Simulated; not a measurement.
BeF₂ (P3₁21, No. 152), treated with revPBE (PAW).

Numerical settings: plane-wave cutoff 520 eV, scalar-relativistic PAW data made under PBE.

Computed at the level's own relaxed cell.

### Question
Give the computed volume per atom, lattice constant a and lattice parameter c.

### Answer

- volume per atom: 12.87 Å³/atom
- lattice constant a: 4.964 Å
- lattice parameter c: 5.428 Å

Note: the cell is over a tenth larger than the published one: the level's own overestimate first of all, though another phase or state, or a fault of the published cell, is possible; the bulk modulus comes from volumes at which shape and atoms were relaxed.

Computed values are for the static lattice.

It cost about 30 core-minutes (a rough figure) of CPU time.
